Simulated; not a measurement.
The starting structures come from a database of crystals and need not be the phases stable at ambient conditions.

By PBEsol, the system below comes out a metal.

# Open channels of TiRh (P4/mmm, 2 atoms a cell, 14.7 Å³ an atom, -4 GPa at this level) against energy

Level of theory: PBEsol (plane waves, PAW).

Direction: normal of (100); mesh across the current 32×28; rigid bands, no spin-orbit coupling.

| E − E_F (eV) | G/A (10¹⁵ S/m²) |
|---|---|
| -1.5 | 0.98 |
| -1.3 | (withheld) |
| -1.1 | 0.72 |
| -0.9 | 0.66 |
| -0.7 | (withheld) |
| -0.5 | 0.60 |
| -0.3 | 0.66 |
| -0.1 | 0.88 |
| 0.1 | 1.2 |
| 0.3 | 1.3 |
| 0.5 | 1.3 |
| 0.7 | 1.4 |
| 0.9 | 1.1 |
| 1.1 | 1.2 |
| 1.3 | 1.5 |
| 1.5 | 1.3 |

Problem. What belongs in the gaps?

Solution. 
- -1.3, G/A (10¹⁵ S/m²): 0.81
- -0.7, G/A (10¹⁵ S/m²): 0.63
